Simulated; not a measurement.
End structure of H on the unreconstructed (100) surface of rock-salt YN (top plane N + Y), one in a 2x2 cell, started at the site 'hollow N-N-Y-Y':

```
CELL_PARAMETERS angstrom
      6.93821     0.00000     0.00000
      0.00000     6.93821     0.00000
      0.00000     0.00000    26.50000
ATOMIC_POSITIONS crystal
  N  0.00000 0.00000 0.36517
  N  0.00000 0.50000 0.36517
  N  0.50000 0.00000 0.36517
  N  0.50000 0.50000 0.36517
  Y  0.25000 0.25000 0.36358
  Y  0.25000 0.75000 0.36358
  Y  0.75000 0.25000 0.36358
  Y  0.75000 0.75000 0.36358
  N  0.25000 0.25000 0.45255
  N  0.25000 0.75000 0.45255
  N  0.75000 0.25000 0.45255
  N  0.75000 0.75000 0.45255
  Y  0.00000 0.00000 0.45359
  Y  0.00000 0.50000 0.45359
  Y  0.50000 0.00000 0.45359
  Y  0.50000 0.50000 0.45359
  N  0.00000 0.99792 0.54708
  N  0.00000 0.50208 0.54708
  N  0.50000 0.00154 0.54715
  N  0.50000 0.49846 0.54715
  Y  0.25140 0.25000 0.54602
  Y  0.25172 0.75000 0.54683
  Y  0.74860 0.25000 0.54602
  Y  0.74828 0.75000 0.54683
  N  0.24033 0.25000 0.63273
  N  0.25117 0.75000 0.63537
  N  0.75967 0.25000 0.63273
  N  0.74883 0.75000 0.63537
  Y  0.00000 0.99878 0.63599
  Y  0.00000 0.50122 0.63599
  Y  0.50000 0.00247 0.63919
  Y  0.50000 0.49753 0.63919
  H  0.50000 0.25000 0.69616
```

Set-up: 33 atoms, 7.3 Å thick at the start under the adsorbate (thin: gaps and levels are the slab's own); mesh 3x3x1; 0.01 eV smearing; dipole correction on; single point; on the structure that PBE left, in which symmetry held H over the hollow, so that it need not be a minimum and other sites may bind H more strongly; spin-polarised, no spin-orbit, no U, no dispersion correction. Its gap by band count is narrow, 0.07 eV on this mesh, and the smearing reaches across it. The program's check for a lower electronic state was not made.

A negative energy means that adsorption releases energy.

Problem. Estimate the adsorption energy against ½ H2(g) at the same level that r2SCAN, at the PBE geometry and the start's symmetry returns for this input.

Solution. 1.49 eV

Problem. What magnetic moment of the cell does r2SCAN, at the PBE geometry and the start's symmetry give?

Solution. 1.00 μB

Problem. What shift of the top vacuum level, measured from the bottom one, against the same slab when clean does r2SCAN, at the PBE geometry and the start's symmetry give?

Solution. 0.53 eV
